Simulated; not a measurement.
Substrate model: alpha-Al2O3(0001), fully hydroxylated, (sqrt3 x sqrt3)R30 cell, 3 oxygen layers, lowest OH layer fixed; cell 8.3 x 8.3 Å at 120°; about 4 Å thick over the host's atoms, 18 atoms held. Method: PBE-D3(BJ) (plane waves to 420 eV, PAW). Sampling: 1x1x1 k points. The slab states were run without spin polarisation. A thicker slab, a larger cell or a denser mesh can move such energies by a tenth of an eV or more. No zero-point or entropy terms are included. Each state was relaxed from one prepared geometry.

End state of this step: H2O attacks the fragment of TMA (twice exchanged) and alkane forms. Atoms near the product:

```
atom     x (Å)   y (Å)   z (Å)
------  ------  ------  ------
O(1)    -1.845   2.788   6.305
O(2)    -4.070  -1.282   6.169
O(5)    -1.544   0.068   6.177
O(6)    -1.569  -2.864   6.202
O(7)    -4.060   1.462   6.294
H(48)    0.965   0.970   7.096
H(50)   -3.099  -1.308   6.259
H(53)   -1.291   0.402   7.048
H(54)   -1.486  -3.348   7.035
H(56)    0.393  -1.346   7.084
Al(a0)  -3.364   2.934   7.212
C(a9)   -2.432  -0.439   9.319
H(a10)  -2.859  -0.538  10.324
H(a11)  -1.826  -1.326   9.105
H(a12)  -1.799   0.458   9.292
O(d0)   -3.613   3.000   8.906
H(d1)   -3.234  -0.368   8.576
H(d2)   -3.585   2.206   9.451
```

What energy does it take to move CH4 into the gas, one a cell, with the surface relaxed behind it, and what are its closest contacts before it leaves?

0.22 eV. Its closest contacts to the rest of the cell: H(a12)...H(53) 2.30 Å, H(a12)...H(d2) 2.50 Å, H(d1)...H(50) 2.50 Å.

Here TMA is trimethylaluminium monomer, Al(CH3)3.
